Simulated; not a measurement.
System: SiS₂ (Ibam, No. 72). Method: PBEsol-D3(BJ) (PAW).

Settings: plane-wave cutoff 520 eV, 8×8×8 k mesh, Fermi–Dirac smearing 0.01 eV, scalar-relativistic PAW data made under PBE.

Computed at the level's own relaxed cell.

Task: Give the computed band gap, smallest direct gap on the k points sampled, equilibrium volume per atom and Γ–Γ gap.

Result: 
* **band gap**: 2.40 eV (indirect)
* **smallest direct gap on the k points sampled**: 2.73 eV
* **equilibrium volume per atom**: 22.06 Å³/atom
* **Γ–Γ gap**: 3.44 eV

Note: the volume lies 10 % below that of the published cell; the bulk modulus comes from volumes at which shape and atoms were relaxed.

Computed values are for the static lattice.

Cost on a shared machine: about 10 core-minutes (a rough figure).
